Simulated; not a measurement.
The starting structures come from a database of crystals and need not be the phases stable at ambient conditions.

By PBEsol, the system below comes out a metal.

Here is the system:

```
Nb
1.0
    2.78114     0.00000     0.00000
    0.16093     4.66923     0.00000
   -0.75937    -1.89776     9.74095
Nb
7
Direct
  0.35250   0.78222   0.57125
  0.64750   0.21778   0.42875
  0.06076   0.34956   0.71360
  0.93924   0.65044   0.28640
  0.77679   0.92237   0.85667
  0.22321   0.07763   0.14333
  0.50000   0.50000   0.00000
```

Space group of this cell: P-1. The cell is taken as given; by PBEsol its mean pressure is -5.1 GPa.

G/A is the ballistic (Sharvin) conductance per area of the perfect crystal, without scattering. The current runs along the normal of the first two printed vectors. All runs by the program, plane waves and PAW, without spin-orbit coupling; the base is PBEsol.

```csv
run,mean pressure (GPa),"G/A, both spins (10¹⁵ S/m²)"
base,-5.1,1.67
all lengths scaled by 0.98,5.9,1.79
all lengths scaled by 1.02,-13.7,(withheld)
"lengths across the current scaled by 0.98, ions clamped",2.0,(withheld)
"lengths across the current scaled by 1.02, ions clamped",-11.1,1.64
"lengths along the current scaled by 0.97, ions clamped",0.1,(withheld)
"lengths along the current scaled by 1.03, ions clamped",-9.5,1.64
```

### Question
What belongs in the gaps?

### Answer

- all lengths scaled by 1.02, G/A, both spins (10¹⁵ S/m²): 1.61
- lengths across the current scaled by 0.98, ions clamped, G/A, both spins (10¹⁵ S/m²): 1.75
- lengths along the current scaled by 0.97, ions clamped, G/A, both spins (10¹⁵ S/m²): 1.75
